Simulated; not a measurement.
Functionals compared on CH3 on the 1x1 (111) surface of fcc Rh, one in a 2x2 cell, started at the site 'top Rh', in the program (plane waves, PAW). The structure was relaxed with PBE; the other rows are single points on it, each with its references at the same level. Cutoff 420 eV (500 eV for r2SCAN).

Set-up: 20 atoms, 6.5 Å thick at the start under the adsorbate (thin: gaps and levels are the slab's own); mesh 6x6x1; 0.1 eV smearing; dipole correction on; 8 atoms held, the rest relaxed; held to the start's symmetry, so lower structures may exist; spin-polarised, no spin-orbit, no U, no dispersion correction. The starting moment vanished. At the end it is bonded to Rh. In PBE it is, or lies within 0.03 eV of, the lowest of the starts that converged. These notes are the PBE run's. r2SCAN: The program's check for a lower electronic state was not made. Adsorption energies are against CH4(g) − ½ H2(g). A negative adsorption energy means that the adsorbate is more stable on the surface than in its reference. The rows end in different magnetic states: PBE and RPBE leave the slab non-magnetic, while r2SCAN gives the Rh atoms moments that largely cancel (0.66 μB net, 5.7 μB summed without sign). Bulk Rh is non-magnetic in reality, so the r2SCAN values belong to a spuriously magnetic slab.

| functional | adsorption energy (eV) | work function of the top face (eV) | change of the work function (eV) | magnetic moment of the cell (μB) | rough cost of the single point |
|---|---|---|---|---|---|
| PBE | 0.68 | 4.76 | -0.39 | 0.00 | – |
| RPBE | 0.84 | 4.65 | -0.32 | 0.00 | around 4 core-minutes (rough) |
| r2SCAN | [?] | [?] | [?] | 0.66 | around 100 core-minutes (rough) |

Q: Complete the blanks.

A: 
- r2SCAN, adsorption energy (eV): 0.50
- r2SCAN, work function of the top face (eV): 4.78
- r2SCAN, change of the work function (eV): -0.36

The program is a code for electronic structure.
